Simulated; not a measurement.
Defect migration in K2GeF6 (P6_3mc): K vacancy, charge state -1. These are PBE, PAW (plane waves to 420 eV) values and carry that method's errors.

Settings: 72 host sites, the relaxed PBE lattice, the Γ point alone, smearing 0.01 eV, spin-restricted, no image-charge correction. Energies are static. The charge state is imposed; whether it is stable for some Fermi level was not computed. Forms of the defect that were not tried may lie lower. The start lies 0.094 eV above the lowest site run (PBE).

The step: one K atom jumps into the vacancy from a nearby K site; the atom moves 3.44 Å along (-0.29, 0.29, 0.19) of the unit cell; the moving atom starts with neighbours 2 F at 2.79, 2 F at 2.87, 2 F at 2.96, 2 F at 3.02, F at 3.04, 2 F at 3.13, F at 3.16; 2 Ge at 3.56 Å and ends with 2 F at 2.74, 2 F at 2.83, F at 2.96, 2 F at 3.03, 2 F at 3.22, F at 3.29, 2 F at 3.41 Å. On the band's own sampling the forward barrier is 0.26 eV. Harmonic modes of the moving K atom alone, all others held, come from finite differences of 0.015 Å. The saddle point's order was not checked, and it lies on a symmetry element of the cell, where a band can be held.

Task: Which three frequencies does the atom have at the start and at the saddle point?

Result: start 2.6, 3.2, 3.5 THz; saddle point 1.1i, 4.2 and 5.8 THz.

Task: What attempt frequency and zero-point change of the barrier follow from these modes alone, and what classical rate at 300 K?

Result: ν = (2.6 × 3.2 × 3.5) / (4.2 × 5.8) ≈ 1.2 THz. The zero-point energy changes the barrier by h/2 × (10.0 − 9.4) THz = 0.001 eV. The classical rate is ν exp(−0.26/0.0259) ≈ 5e7 s⁻¹. One atom's modes give a rough prefactor, not that of the whole cell.
